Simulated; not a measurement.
We consider SrRuO3 (Pm-3m, No. 221, 5 atoms in the cell; start mp-4346; a measured phase of this formula has another space group), described by PBEsol (PAW).

Run with plane-wave cutoff 520 eV, 14×14×14 k mesh, Fermi–Dirac smearing 0.05 eV, spin-polarised start, scalar-relativistic PAW data made under PBE.

Cell (relaxed at this level):

```
CELL_PARAMETERS angstrom
      3.90978     0.00000     0.00000
      0.00000     3.90978     0.00000
      0.00000     0.00000     3.90978
ATOMIC_POSITIONS crystal
  Sr 0.50000 0.50000 0.50000
  Ru 0.00000 0.00000 0.00000
  O  0.50000 0.00000 0.00000
  O  0.00000 0.50000 0.00000
  O  0.00000 0.00000 0.50000
```

Predict the bulk modulus B0.


bulk modulus B0: 181 GPa

Note: the magnetic order (ferromagnetic, 1.57 μB per cell) was assumed, not searched for or taken from measurement; the bulk modulus is −V dP/dV from two relaxed cells at ±2 % in volume; the relaxation could not lower the start's symmetry, so the cell can be a saddle point above a distorted one. SrRuO3 is a metal in experiment too.

Computed values are for the static lattice.

A start named mp-… is a Materials Project structure, which need not be a measured phase.
